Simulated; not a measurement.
Starting geometry of a relaxation of a model of amorphous In24O39Ga2, as a machine-learned potential (CHGNet) left it. It is a model cell: composition and starting density were chosen by hand, and all elements were melted together.

```
Ga2In24O39
1.0
    9.69325     0.00000     0.00000
    0.00000     9.69325     0.00000
    0.00000     0.00000     9.69325
In O Ga
24 39 2
Direct
  0.42386   0.93144   0.13417
  0.84776   0.87309   0.66881
  0.73017   0.19410   0.66852
  0.14223   0.16187   0.74217
  0.59326   0.27143   0.10470
  0.51349   0.67543   0.58198
  0.88847   0.26738   0.96085
  0.16726   0.89980   0.52216
  0.45920   0.97179   0.77827
  0.25207   0.30974   0.12822
  0.76153   0.92839   0.99255
  0.43412   0.33113   0.77694
  0.57161   0.37915   0.43937
  0.88803   0.55681   0.55191
  0.42101   0.63140   0.95247
  0.90441   0.36309   0.28060
  0.71762   0.52905   0.81854
  0.00071   0.76312   0.28770
  0.34652   0.61475   0.31429
  0.75808   0.02050   0.32612
  0.40296   0.10622   0.40598
  0.19496   0.36815   0.47227
  0.12135   0.82064   0.90537
  0.68760   0.64004   0.18872
  0.90318   0.81789   0.87140
  0.20504   0.61947   0.89938
  0.57747   0.59671   0.37519
  0.34143   0.14278   0.83404
  0.35799   0.85255   0.93256
  0.78265   0.03100   0.53819
  0.49176   0.54488   0.76260
  0.71738   0.41144   0.59721
  0.21451   0.37239   0.70074
  0.67357   0.98643   0.78819
  0.92843   0.18673   0.76629
  0.65221   0.66767   0.97418
  0.99512   0.97601   0.35649
  0.98543   0.75228   0.53222
  0.08370   0.86850   0.10841
  0.53634   0.96087   0.33112
  0.06914   0.23757   0.22905
  0.21873   0.78138   0.35389
  0.58302   0.05908   0.05198
  0.88290   0.08988   0.08831
  0.44081   0.29164   0.28040
  0.71638   0.24252   0.31283
  0.78457   0.83589   0.20028
  0.21936   0.13573   0.51779
  0.10178   0.32961   0.95836
  0.27468   0.08037   0.19018
  0.98392   0.37450   0.48445
  0.11280   0.94450   0.72428
  0.93166   0.51439   0.77320
  0.51023   0.21355   0.58737
  0.39266   0.85450   0.60414
  0.77856   0.40956   0.09562
  0.72022   0.68976   0.64578
  0.66619   0.30630   0.86290
  0.19414   0.47248   0.26724
  0.42182   0.39488   0.00754
  0.45544   0.70857   0.15583
  0.87347   0.58456   0.31091
  0.37477   0.49837   0.50172
  0.10729   0.47425   0.82988
  0.06673   0.04733   0.18874
```

Level of theory: PBE, scalar-relativistic without spin-orbit coupling (plane waves to 420 eV, PAW). Sampling: the zone centre alone; Fermi-Dirac width 0.02 eV; no spin polarisation. The cell may change its volume and shape.

Bonds are counted up to In-In 3.12 Å, In-O 2.78 Å, In-Ga 2.90 Å, O-O 1.58 Å, O-Ga 2.26 Å, Ga-Ga 2.68 Å. Two cations that share two anions don't count as bonded, nor two that share one unless they lie closer than In-In 3.04 Å, In-Ga 2.82 Å, Ga-Ga 2.61 Å.

Question: What does the relaxation do?

Answer: The energy falls by 27 meV/atom in 17 steps, and the largest force component goes from 0.38 to 0.023 eV/Å. The calculation finished and met its thresholds. The volume changes by +1.1 %, to 920.7 Å³ (the energy change holds a step of up to some meV/atom where a fresh plane-wave basis is taken at the new cell). Stress components of up to 0.0 GPa stay. Mean coordination at one set of cut-offs (metal atoms count anions alone where O, N, F or Cl are present): In 5.58 to 5.50, O 3.67 to 3.62, Ga 4.50 to 4.50.

Question: How do the atoms move (Å, apart from the cell's own change and a common shift)?

Answer: 
```tsv
atom	dx	dy	dz
O45	-0.65	-0.29	0.70
In21	0.09	-0.44	0.63
O60	0.21	0.16	0.60
In5	0.26	-0.01	-0.54
O50	-0.20	0.06	-0.48
In7	0.50	-0.03	0.09
In8	-0.49	0.11	0.03
O32	0.12	-0.23	-0.41
O56	0.24	-0.03	-0.41
In24	-0.25	0.30	0.24
O49	0.42	-0.05	-0.15
In17	0.18	0.16	0.37
O41	-0.19	0.11	-0.38
In12	0.06	0.14	-0.40
O44	0.16	-0.19	-0.33
O46	-0.12	0.07	-0.37
O42	-0.16	-0.02	0.34
O55	0.29	0.22	0.06
O25	-0.03	-0.30	0.05
O58	-0.12	0.12	-0.23
O38	-0.28	-0.02	-0.01
O36	-0.03	0.17	0.22
O28	0.17	0.17	-0.14
In9	0.12	0.06	0.24
O61	-0.19	0.17	0.08
O31	-0.01	0.12	0.23
In13	-0.11	-0.14	-0.19
O51	0.12	0.06	-0.21
O39	0.09	-0.21	0.10
O57	-0.05	-0.17	0.17
O48	-0.08	-0.18	0.12
In22	0.14	-0.10	-0.15
O43	-0.04	-0.07	-0.21
In6	-0.09	-0.05	0.17
O62	-0.15	0.03	-0.12
O47	-0.07	0.18	0.04
In1	-0.04	0.19	-0.03
In2	-0.10	-0.12	0.11
O37	-0.05	0.08	-0.16
O33	-0.03	0.05	-0.17
O63	0.08	0.02	0.16
In11	0.04	-0.17	-0.02
In19	-0.04	0.15	0.08
In14	-0.09	-0.14	0.05
O52	-0.15	-0.05	0.06
Ga64	0.12	-0.02	-0.11
In10	0.08	0.06	0.13
In15	-0.01	-0.01	0.16
O35	0.12	0.03	0.10
In16	-0.09	0.08	-0.09
O54	0.13	-0.06	0.04
O59	0.00	0.14	-0.03
O53	0.01	-0.13	-0.04
O34	0.14	-0.02	0.02
In3	0.12	0.01	0.06
Ga65	-0.02	-0.05	-0.12
In20	-0.04	0.07	0.09
O40	-0.03	0.09	-0.05
O27	-0.10	-0.03	0.02
In4	0.08	-0.01	-0.05
In18	-0.04	-0.07	-0.04
In23	-0.03	0.00	0.09
O30	0.08	-0.01	0.03
O29	-0.03	0.06	-0.01
O26	0.02	-0.01	0.01
```
